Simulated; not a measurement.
Results of PBEsol (PAW) for HfO2 (Pbca, No. 61, 24 atoms in the cell; start mp-1858; a measured phase of this formula has another space group).

Settings: plane-wave cutoff 520 eV, 8×4×8 k mesh (along the axes of the cell as run), Fermi–Dirac smearing 0.01 eV, scalar-relativistic PAW data made under PBE.

Cell (relaxed at this level):

```xyz
24
Lattice="5.0457 0.0000 0.0000 0.0000 9.9816 0.0000 0.0000 0.0000 5.2177" Properties=species:S:1:pos:R:3 pbc="T T T"
Hf     3.8056     1.1508     2.4225
Hf     1.2401     8.8308     2.7952
Hf     3.7629     8.8308     5.0314
Hf     1.2828     1.1508     0.1863
Hf     1.2828     3.8400     2.7952
Hf     3.7629     6.1416     2.4225
Hf     1.2401     6.1416     0.1863
Hf     3.8056     3.8400     5.0314
O      5.0329     4.7590     1.3649
O      0.0128     5.2225     3.8529
O      2.5356     5.2225     3.9737
O      2.5101     4.7590     1.2440
O      2.5101     0.2318     3.8529
O      2.5356     9.7498     1.3649
O      0.0128     9.7498     1.2440
O      5.0329     0.2318     3.9737
O      3.1673     2.8980     3.2609
O      1.8784     7.0835     1.9568
O      4.4013     7.0835     0.6520
O      0.6444     2.8980     4.5657
O      0.6444     2.0927     1.9568
O      4.4013     7.8888     3.2609
O      1.8784     7.8888     4.5657
O      3.1673     2.0927     0.6520
```

### Question
Give the computed band gap and Γ–Γ gap.

### Answer

- band gap = 4.24 eV (on the SCF k mesh)
- Γ–Γ gap = 4.48 eV

Note: the relaxation could not lower the start's symmetry, so the cell can be a saddle point above a distorted one.

Spin–orbit coupling is not included.

The computed numbers hold no vibrational or temperature effects.

A start named mp-… is a Materials Project structure, which need not be a measured phase.
